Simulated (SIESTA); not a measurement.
Input and output of a self-consistent single point for LaCuSeO (P4/nmm, 8 atoms in the cell) (SIESTA).

Level of theory: SIESTA with GGA PBEsol+U, numerical atomic orbitals TZP, PseudoDojo PBEsol standard norm-conserving potentials (rewritten from UPF to PSML).

```xyz
8
Lattice="4.0695 0.0000 0.0000 0.0000 4.0695 0.0000 0.0000 0.0000 8.8245" Properties=species:S:1:pos:R:3 pbc="T T T"
La     0.0000     2.0348     7.5889
La     2.0348     0.0000     1.2356
Cu     2.0348     2.0348     4.4123
Cu     0.0000     0.0000     4.4123
Se     0.0000     2.0348     2.9191
Se     2.0348     0.0000     5.9055
O      2.0348     2.0348     0.0000
O      0.0000     0.0000     0.0000
```

Reference input (self-consistent single point, DFT, GGA PBEsol, numerical atomic orbitals TZP, PseudoDojo PBEsol standard norm-conserving potentials (rewritten from UPF to PSML)): XC.functional = GGA; XC.authors = PBEsol; potentials = PseudoDojo PBEsol standard; PAO.BasisSize = TZP; PAO.EnergyShift = 0.005 Ry; MeshCutoff = 300 Ry; kgrid.MonkhorstPack = 5 5 3; OccupationFunction = FD; ElectronicTemperature = 10 K; MaxSCFIterations = 150; SCF.Mixer.Method = Broyden; SCF.Mixer.Weight = 0.1. This run's input differs from it in these lines:

```diff
@@ -42,2 +42,11 @@
 ElectronicTemperature        10 K
+DFTU.ProjectorGenerationMethod 2
+DFTU.CutoffNorm              0.9
+DFTU.FirstIteration          true
+%block DFTU.proj
+  Cu 1
+  n=3 2
+  7.00 0.00
+  0.00 0.00
+%endblock DFTU.proj
```

Log, with long lists cut:

```
        iscf     Eharris(eV)        E_KS(eV)     FreeEng(eV)     dDmax    Ef(eV) dHmax(eV)
   scf:    1   -19117.587957   -19518.038533   -19518.038600  1.834076 -2.421382 74.840157
   scf:    2   -19698.394340   -19700.138984   -19700.138984  1.188369 -4.127339  5.704490
   scf:    3   -19703.578692   -19701.983068   -19701.983068  0.058761 -3.915497  3.950240
   scf:    4   -19704.536908   -19703.946899   -19703.946899  0.132681 -3.538457  1.916240
   scf:    5   -19703.914351   -19703.935909   -19703.935909  0.037931 -3.963052  0.882889
   scf:    6   -19703.962357   -19703.986334   -19703.986334  0.027713 -3.934117  0.817313
   [... lines left out ...]
hubbard_term: recalculating local occupations   15
hubbard_term: maximum change in local occup.    0.000522
   scf:   25   -19710.248261   -19710.248261   -19710.248261  0.000022 -3.691221  0.000622
hubbard_term: recalculating local occupations   16
hubbard_term: maximum change in local occup.    0.000522
   scf:   26   -19710.248250   -19710.248250   -19710.248250  0.000017 -3.691267  0.000484
hubbard_term: recalculating local occupations   17
hubbard_term: maximum change in local occup.    0.000522
   scf:   27   -19710.248241   -19710.248241   -19710.248241  0.000010 -3.691278  0.000387
SCF Convergence by DM+H criterion
max |DM_out - DM_in|         :     0.0000097971
max |H_out - H_in|      (eV) :     0.0003874280
DFT+U population converged by dTol_pop criteria:
max |pop(DFT+U)_i - pop(DFT+U)_j|:     0.0005221650
SCF cycle converged after 27 iterations

Using DM_out to compute the final energy and forces
hubbard_term: recalculating local occupations   18
hubbard_term: maximum change in local occup.    0.000522
hubbard_term: recalculating Hamiltonian and forces

siesta: E_KS(eV) =           -19710.2624

siesta: E_KS - E_eggbox =    -19710.2624

siesta: Atomic forces (eV/Ang):
     1    0.000000   -0.000000   -0.379247
     2    0.000000   -0.000000    0.379247
     3   -0.000000   -0.000000   -0.000000
     4   -0.000000    0.000000    0.000000
     5    0.000000   -0.000000   -0.351940
   [... lines left out ...]
siesta: FreeEng =    -19710.262399
siesta: Cell volume =        146.142427 Ang**3
siesta:          13.01917219         17.98342833  kBar
   [... lines left out ...]

              0.004

mulliken: Qtot =      104.000

Mulliken Atomic Populations:
Atom #   charge [q] valence [e]  Species
     1     0.768410   10.231590  La
     2     0.768410   10.231590  La
     3     0.156415   18.843585  Cu
     4     0.156415   18.843585  Cu
     5    -0.306590   16.306590  Se
     6    -0.306590   16.306590  Se
     7    -0.618235    6.618235  O
     8    -0.618235    6.618235  O
 Total     0.000000
```

The run converged in 27 iterations. Against the reference run the pressure goes from 0.32 to 1.30 GPa, the largest force goes from 0.478 to 0.379 eV/Å and the gap on the mesh goes from 1.437 to 1.900 eV.

The starting cell comes from a database of computed structures (which also holds hypothetical and non-ambient phases and stackings), without a prior relaxation at this level. Spin polarisation is off. The U value is a test value, and it acts on the nominally full 3d shell of Cu(I). Values carry the incompleteness of an atom-centred basis.

Cost on one core of a shared machine: roughly 3 min.
